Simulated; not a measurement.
Density of states of MgO2H2 (P-3m1, 5 atoms in the cell).

```yaml
crystal:
  lattice:
    - [3.14200, 0.00000, 0.00000]
    - [-1.57100, 2.72105, 0.00000]
    - [0.00000, 0.00000, 4.76600]
  atoms:
    - { symbol: Mg, position: [0.00000, 0.00000, 0.00000] }
    - { symbol: O, position: [0.33333, 0.66667, 0.22160] }
    - { symbol: O, position: [0.66667, 0.33333, 0.77840] }
    - { symbol: H, position: [0.33333, 0.66667, 0.43030] }
    - { symbol: H, position: [0.66667, 0.33333, 0.56970] }
```

Method of the run: PBEsol, default PAW files made with PBE (plane waves).

SCF settings: basis.ecutwfc = 420 eV; kpoints.mp_grid.grid = 10 10 6; hamiltonian.xc = pbesol; hamiltonian.pseudopotentials = {kind: paw} (the program's default PAW files); scf.occupations.method = cold; scf.occupations.width = 0.1 eV. Keys of the DOS step: output.dos.nscf_kmesh.grid = 10 10 6.

The starting cell comes from a database of published, mostly measured structures (it also holds non-ambient and calculated ones), without a prior relaxation at this level.

Total DOS (both spins), as means of the tabulated values in each energy bin; the zero is the program's Fermi level or highest filled level, and the curve is cut to this window:

```json
[
 {"E (eV)": "-7.75", "states/eV/cell": "2.14"},
 {"E (eV)": "-7.25", "states/eV/cell": "1.81"},
 {"E (eV)": "-6.75", "states/eV/cell": "1.56"},
 {"E (eV)": "-6.25", "states/eV/cell": "1.00"},
 {"E (eV)": "-5.75", "states/eV/cell": "0.47"},
 {"E (eV)": "-5.25", "states/eV/cell": "0.30"},
 {"E (eV)": "-4.75", "states/eV/cell": "1.23"},
 {"E (eV)": "-4.25", "states/eV/cell": "2.15"},
 {"E (eV)": "-3.75", "states/eV/cell": "3.27"},
 {"E (eV)": "-3.25", "states/eV/cell": "3.93"},
 {"E (eV)": "-2.75", "states/eV/cell": "3.47"},
 {"E (eV)": "-2.25", "states/eV/cell": "1.70"},
 {"E (eV)": "-1.75", "states/eV/cell": "0.00"},
 {"E (eV)": "-1.25", "states/eV/cell": "0.00"},
 {"E (eV)": "-0.75", "states/eV/cell": "0.00"},
 {"E (eV)": "-0.25", "states/eV/cell": "0.00"},
 {"E (eV)": "0.25", "states/eV/cell": "0.00"},
 {"E (eV)": "0.75", "states/eV/cell": "0.00"},
 {"E (eV)": "1.25", "states/eV/cell": "0.00"},
 {"E (eV)": "1.75", "states/eV/cell": "0.00"},
 {"E (eV)": "2.25", "states/eV/cell": "0.03"},
 {"E (eV)": "2.75", "states/eV/cell": "0.10"},
 {"E (eV)": "3.25", "states/eV/cell": "0.19"},
 {"E (eV)": "3.75", "states/eV/cell": "0.33"},
 {"E (eV)": "4.25", "states/eV/cell": "0.46"},
 {"E (eV)": "4.75", "states/eV/cell": "0.58"}
]
```

The gap on the SCF mesh is 4.07 eV.

Keys are those of the program.
